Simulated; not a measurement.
Defect migration in NbAs (I4_1md): Nb vacancy, neutral cell. All values below come from PBE, PAW (plane waves to 420 eV).

48-site cell at the relaxed PBE lattice, a 2×2×2 k-point mesh shifted by half a step, smearing 0.10 eV, spin-restricted, no finite-size correction. Energies are static. Forms of the defect that were not tried may lie lower.

Barriers: single points on a 3×4×3 k-point mesh shifted by half a step at the bands' geometries (they differ from the bands' own by up to 0.05 eV, and are uncertain by about as much).

The step: one Nb atom jumps into the vacancy from a nearby Nb site. Atoms about the jump, Cartesian Å from the middle of the jump, before and after:

```csv
atom,x0,y0,z0,x1,y1,z1
Nb1,0.00,0.89,1.48,0.00,-0.89,-1.48
As2,1.73,-0.83,0.40,1.73,-0.78,0.51
As3,-1.73,-0.83,0.40,-1.73,-0.78,0.51
Nb4,0.00,2.64,-1.52,0.00,2.71,-1.48
As5,1.70,2.64,0.49,1.73,2.60,0.51
As6,-1.70,2.64,0.49,-1.73,2.60,0.51
As7,1.70,0.89,-2.44,1.70,0.91,-2.44
As8,-1.70,0.89,-2.44,-1.70,0.91,-2.44
Nb9,0.00,-2.55,1.48,0.00,-2.56,1.42
As10,0.00,-0.83,3.44,0.00,-0.81,3.32
Nb11,3.47,0.89,1.44,3.51,0.91,1.42
Nb12,-3.47,0.89,1.44,-3.51,0.91,1.42
```

**Question.** Predict the transition state.

**Answer.** 
```tsv
atom	x	y	z
Nb1	0.01	0.52	-0.15
As2	1.84	-1.04	0.45
As3	-1.84	-1.04	0.45
Nb4	0.00	2.82	-1.59
As5	1.67	2.59	0.49
As6	-1.67	2.59	0.48
As7	1.68	0.89	-2.41
As8	-1.68	0.89	-2.41
Nb9	0.00	-2.59	1.52
As10	0.00	-0.80	3.36
Nb11	3.46	0.85	1.42
Nb12	-3.46	0.85	1.42
```
It lies 2.88 eV above the start and 2.83 eV above the end. The saddle point's order was not checked, and it lies on a symmetry element of the cell, where a band can be held.
